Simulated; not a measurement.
ZnTe in the zinc blende type, held in plane at the (001) lattices named and relaxed along the normal. Left out are strains over 5 % and unequal in-plane strains.

Level of theory: PBE (plane waves to 420 eV, PAW). No spin–orbit coupling; with elements this heavy it can move edges by tenths of an eV.

```tsv
in-plane lattice of	in-plane strain (%)	strain along the normal (%)
InP -1 %	-4.520	4.66
ZnSe +3 %	-4.450	4.59
InP	-3.550	3.65
ZnTe -1 %	-1.000	1.04
GaSb	0.6800	withheld
CdTe -3 %	3.880	-4.26
```

Task: Fit y = a + b x to the rows shown by least squares, with x the second column and y the third, and predict the withheld row.

Result: The fit gives a = -0.109 and b = -1.06, with a root-mean-square miss of 0.045 on the rows shown. At x = 0.6800 it predicts -0.83; the run gives -0.76, a miss of -0.07.
